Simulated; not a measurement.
## Thickness series in SiC

The reference is SiC in the zinc blende structure (space group F-43m, No. 216; a = 4.380 Å). Axes: x, y, z lie along the cube axes.

Free-standing slabs (2 atom(s) a layer) normal to [110] with 15 Å of vacuum; in-plane cell held at bulk.

Levels (PAW): PBE (420 eV, no spin-orbit coupling); r2SCAN (500 eV, without spin-orbit coupling).

The base cell above is that of PBE; each level relaxes its own structures.

```
case      band gap, PBE  band gap, r2SCAN
--------  -------------  ----------------
1 layer            zero           0.16 eV
2 layers        2.24 eV                 ?
3 layers           zero              zero
4 layers        0.67 eV                 ?
5 layers           zero                 ?
6 layers        0.46 eV           0.71 eV
7 layers           zero           0.25 eV
```

Task: Some entries are withheld; estimate them.

Result: 
- 2 layers, band gap, r2SCAN: 2.60 eV
- 4 layers, band gap, r2SCAN: 0.94 eV
- 5 layers, band gap, r2SCAN: 0.26 eV

The two levels differ by at most about 0.36 eV. Near ties aside, they put the cases in the same order.

Whether these cells are dynamically stable was not tested. The final runs are not spin-polarised. Gaps under 0.05 eV, about the width of the smearing, are given as zero. The zero or small gaps belong to the thin slabs, not to bulk SiC, and can change with the level of theory.
